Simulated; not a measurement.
Step 9 of a relaxation of a melt-quenched model of amorphous Si30C12N24. It is a model cell: composition and starting density were chosen by hand, and all elements were melted together.

```yaml
crystal:
  lattice:
    - [9.65768, 0.22055, 0.17268]
    - [0.22055, 9.34371, -0.09330]
    - [0.17268, -0.09330, 10.10603]
  atoms:
    - { symbol: Si, position: [0.26722, 0.91090, 0.11273] }
    - { symbol: Si, position: [0.90480, 0.65732, 0.25774] }
    - { symbol: Si, position: [0.09547, 0.18301, 0.35314] }
    - { symbol: Si, position: [0.28072, 0.88026, 0.38983] }
    - { symbol: Si, position: [0.67607, 0.74217, 0.32678] }
    - { symbol: Si, position: [0.36353, 0.71119, 0.64163] }
    - { symbol: Si, position: [0.62491, 0.48521, 0.78464] }
    - { symbol: Si, position: [0.65795, 0.80705, 0.10611] }
    - { symbol: Si, position: [0.53588, 0.31489, 0.20221] }
    - { symbol: Si, position: [0.36406, 0.95219, 0.83765] }
    - { symbol: Si, position: [0.49623, 0.52684, 0.51178] }
    - { symbol: Si, position: [0.43506, 0.02850, 0.60124] }
    - { symbol: Si, position: [0.49783, 0.00513, 0.08892] }
    - { symbol: Si, position: [0.07558, 0.27265, 0.66111] }
    - { symbol: Si, position: [0.57029, 0.20814, 0.93572] }
    - { symbol: Si, position: [0.86733, 0.87476, 0.44698] }
    - { symbol: Si, position: [0.20351, 0.63077, 0.18808] }
    - { symbol: Si, position: [0.78024, 0.01574, 0.14931] }
    - { symbol: Si, position: [0.59145, 0.02746, 0.39990] }
    - { symbol: Si, position: [0.28793, 0.42272, 0.44246] }
    - { symbol: Si, position: [0.31610, 0.64682, 0.89241] }
    - { symbol: Si, position: [0.02995, 0.87098, 0.91315] }
    - { symbol: Si, position: [0.80341, 0.63902, 0.97807] }
    - { symbol: Si, position: [0.83129, 0.42286, 0.20002] }
    - { symbol: Si, position: [0.86466, 0.32431, 0.89928] }
    - { symbol: Si, position: [0.11345, 0.65635, 0.47464] }
    - { symbol: Si, position: [0.43297, 0.43247, 0.01556] }
    - { symbol: Si, position: [0.04858, 0.98793, 0.22058] }
    - { symbol: Si, position: [0.68439, 0.25804, 0.62583] }
    - { symbol: Si, position: [0.87456, 0.67832, 0.71666] }
    - { symbol: C, position: [0.28199, 0.26026, 0.33863] }
    - { symbol: C, position: [0.99333, 0.52167, 0.70776] }
    - { symbol: C, position: [0.93309, 0.83537, 0.62665] }
    - { symbol: C, position: [0.28619, 0.08714, 0.72770] }
    - { symbol: C, position: [0.02178, 0.70756, 0.12494] }
    - { symbol: C, position: [0.69495, 0.29135, 0.81586] }
    - { symbol: C, position: [0.60966, 0.55689, 0.36115] }
    - { symbol: C, position: [0.09263, 0.52549, 0.60787] }
    - { symbol: C, position: [0.24602, 0.84054, 0.93806] }
    - { symbol: C, position: [0.92890, 0.04261, 0.00663] }
    - { symbol: C, position: [0.62960, 0.15910, 0.11249] }
    - { symbol: C, position: [0.96469, 0.22652, 0.51595] }
    - { symbol: N, position: [0.60317, 0.43222, 0.61942] }
    - { symbol: N, position: [0.17759, 0.40006, 0.58285] }
    - { symbol: N, position: [0.82628, 0.45831, 0.02478] }
    - { symbol: N, position: [0.37600, 0.23420, 0.24691] }
    - { symbol: N, position: [0.28143, 0.54413, 0.04351] }
    - { symbol: N, position: [0.29401, 0.78309, 0.23650] }
    - { symbol: N, position: [0.98128, 0.38773, 0.77355] }
    - { symbol: N, position: [0.83300, 0.24135, 0.51830] }
    - { symbol: N, position: [0.18947, 0.54051, 0.34295] }
    - { symbol: N, position: [0.42172, 0.97459, 0.43680] }
    - { symbol: N, position: [0.93247, 0.16519, 0.95171] }
    - { symbol: N, position: [0.97492, 0.71305, 0.99205] }
    - { symbol: N, position: [0.64310, 0.44946, 0.27212] }
    - { symbol: N, position: [0.16318, 0.14004, 0.73865] }
    - { symbol: N, position: [0.48888, 0.04496, 0.91833] }
    - { symbol: N, position: [0.97320, 0.72518, 0.39884] }
    - { symbol: N, position: [0.47930, 0.53971, 0.88334] }
    - { symbol: N, position: [0.58836, 0.11700, 0.56426] }
    - { symbol: N, position: [0.44180, 0.86775, 0.69445] }
    - { symbol: N, position: [0.73915, 0.62492, 0.81595] }
    - { symbol: N, position: [0.13936, 0.99781, 0.37415] }
    - { symbol: N, position: [0.24419, 0.76581, 0.52015] }
    - { symbol: N, position: [0.87821, 0.98509, 0.29444] }
    - { symbol: N, position: [0.93942, 0.85293, 0.76459] }
```

These are PBE, scalar-relativistic without spin-orbit coupling (plane waves to 420 eV, PAW) values and carry that method's errors. Sampling: the zone centre alone; Fermi-Dirac width 0.02 eV; no spin polarisation.

Q: What forces act on the atoms?

A: 
```csv
atom,Fx,Fy,Fz
Si1,0.10,0.11,-0.01
Si2,-0.21,-0.05,0.09
Si3,0.04,0.07,0.12
Si4,-0.09,-0.06,0.15
Si5,0.10,0.00,-0.06
Si6,-0.03,0.06,-0.08
Si7,-0.15,0.14,0.03
Si8,0.08,0.01,0.03
Si9,-0.14,-0.11,-0.11
Si10,0.13,0.02,-0.09
Si11,-0.16,0.08,0.04
Si12,-0.02,-0.15,0.01
Si13,-0.07,0.14,-0.04
Si14,0.09,-0.05,-0.09
Si15,-0.08,0.13,0.20
Si16,0.18,-0.17,0.38
Si17,-0.08,0.03,0.13
Si18,-0.12,0.13,-0.06
Si19,-0.07,0.08,-0.09
Si20,0.04,0.05,-0.13
Si21,0.18,-0.11,-0.34
Si22,-0.03,0.03,-0.14
Si23,0.00,-0.01,-0.11
Si24,-0.08,-0.01,0.04
Si25,-0.05,0.05,-0.06
Si26,-0.12,0.20,0.20
Si27,0.04,-0.51,0.23
Si28,-0.01,-0.14,0.08
Si29,-0.03,-0.11,0.01
Si30,0.24,0.37,-0.29
C31,-0.12,-0.03,-0.13
C32,0.01,-0.08,0.04
C33,-0.16,0.28,-0.21
C34,-0.02,-0.01,0.07
C35,0.30,0.06,0.09
C36,-0.06,-0.03,-0.02
C37,0.00,-0.16,-0.13
C38,-0.05,-0.10,0.05
C39,-0.04,-0.04,0.02
C40,0.10,0.08,-0.08
C41,0.03,0.05,-0.13
C42,-0.09,0.00,0.04
N43,0.06,-0.01,0.00
N44,-0.04,0.00,0.09
N45,0.06,0.02,0.04
N46,0.15,0.04,0.16
N47,-0.08,0.12,0.03
N48,-0.01,-0.02,-0.03
N49,0.15,0.03,-0.02
N50,0.12,-0.08,-0.12
N51,0.03,0.05,-0.06
N52,0.04,-0.06,0.09
N53,-0.11,-0.10,0.13
N54,-0.09,-0.05,0.04
N55,0.11,-0.06,0.14
N56,-0.06,0.04,-0.01
N57,-0.02,0.01,0.05
N58,0.01,-0.10,-0.07
N59,0.11,0.26,-0.08
N60,0.01,0.06,0.06
N61,-0.04,0.03,-0.06
N62,-0.11,-0.11,0.00
N63,-0.04,-0.05,-0.13
N64,0.24,0.05,-0.03
N65,-0.08,0.01,-0.02
N66,-0.02,-0.33,0.12
```
(forces in eV/Å)
